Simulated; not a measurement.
# GaAs: As on a Ga site (antisite), symmetric start

The reference is an 8-atom supercell of GaAs in the zinc blende structure (space group F-43m, No. 216; a = 5.746 Å) at its relaxed geometry.

One thing is altered: a neutral As on a Ga site (antisite), symmetric start, atoms relaxed at fixed cell.

Calculations: Kohn–Sham DFT with the PBE functional, run with PAW and 420 eV plane waves, scalar-relativistic without spin-orbit coupling. Γ-centred 4×4×4 mesh, Fermi–Dirac width 0.01 eV.

The pressure goes up by 3.13 GPa, from -0.1 GPa to 3.1 GPa and the energy gained by relaxation amounts to 0.14 eV. The largest displacement of a host atom from its site in the perfect cell comes out as 0.09 Å and the mean distance from the defect site to its nearest host atoms increases by 0.085 Å to 2.57 Å.

Final structure:

```yaml
crystal:
  lattice:
    - [-5.74558, 0.00000, 0.00000]
    - [0.00000, 0.00000, 5.74558]
    - [0.00000, 5.74558, 0.00000]
  atoms:
    - { symbol: As, position: [0.25858, 0.74142, 0.74142] }
    - { symbol: As, position: [0.74142, 0.74142, 0.25858] }
    - { symbol: As, position: [0.74142, 0.25858, 0.74142] }
    - { symbol: As, position: [0.25858, 0.25858, 0.25858] }
    - { symbol: As, position: [0.00000, 0.00000, 0.00000] }
    - { symbol: Ga, position: [0.50000, 0.00000, 0.50000] }
    - { symbol: Ga, position: [0.50000, 0.50000, 0.00000] }
    - { symbol: Ga, position: [0.00000, 0.50000, 0.50000] }
```

In so small a cell the defect repeats every few ångströms: this is an ordered compound, not a dilute defect. The mesh was chosen for an insulator and is coarse for the gapless case. The defect started on the symmetric site and kept its symmetry, so it may sit on a saddle. Seeded moments were not kept for As on a Ga site (antisite). The defect cell is spin-polarised and ends with 0.0 μB.
